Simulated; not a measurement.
# Response to strain in Lu

The reference is Lu in the hcp (Mg type) structure (space group P6_3/mmc, No. 194; a = 3.506 Å, c = 5.482 Å; relaxed with 0.1 eV smearing). Axes: x lies along a and z along c of the hexagonal cell.

Strains are applied to the cell and any free atomic positions relax; under biaxial strain the out-of-plane vector relaxes too.

Calculations: PBE, PAW, 420 eV (no spin-orbit coupling), earlier PAW set.

Notes on the quantities. pressure: mean of the normal stresses, compression positive.

```tsv
variant	pressure	shortest interatomic distance
base	0.0 GPa	3.407 Å
biaxial strain −4.15 %, plane normal [001], relaxed out of plane	3.3 GPa	3.361 Å
biaxial strain −3.20 %, plane normal [001], relaxed out of plane	2.5 GPa	3.394 Å
biaxial strain −3.15 %, plane normal [001], relaxed out of plane	2.5 GPa	3.396 Å
biaxial strain −1.14 %, plane normal [001], relaxed out of plane	0.8 GPa	3.406 Å
biaxial strain −0.43 %, plane normal [001], relaxed out of plane	0.3 GPa	3.407 Å
biaxial strain −0.36 %, plane normal [001], relaxed out of plane	0.3 GPa	3.407 Å
biaxial strain +3.83 %, plane normal [001], relaxed out of plane	-2.4 GPa	3.418 Å
isotropic strain −1.80 %	2.7 GPa	3.346 Å
uniaxial strain ε_zz = +1.05 %	-0.5 GPa	3.431 Å
```

No phonon test of stability was made.
